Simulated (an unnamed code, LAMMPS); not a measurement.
# Σ99 (771) [1-10] symmetric tilt, annealed from start 1, in Al (fcc)

Cell 28.43 × 17.15 × 26.69 Å, Al768, 768 atoms. Prepared with Mendelev's EAM (Al_mm.eam.fs) in LAMMPS: 40 ps at 600 K, cooling over 40 ps and minimisation with the cell free along the normal, at the potential's lattice parameter; then scaled to the PBE one. 

Computed with PBE, support functions at accuracy medium on the grid of 420 eV (PAW; the unnamed code).

Basis: localised support functions (accuracy medium) on a full density matrix. k-points: zone centre alone; occupations: Fermi-Dirac, 0.10 eV; spin polarisation not allowed. Spin-orbit coupling is left out.

- coordination (neighbours within 3.379 Å): 0.3 % 9-fold, 3.1 % 10-fold, 8.1 % 11-fold, 88.5 % 12-fold
- Al-Al bonds, mean ± spread: 2.879 ± 0.076 Å
- pressure: -0.82 GPa
- cost of the final run: about 70 core-minutes (a rough figure), 11 SCF iterations, 14 GiB
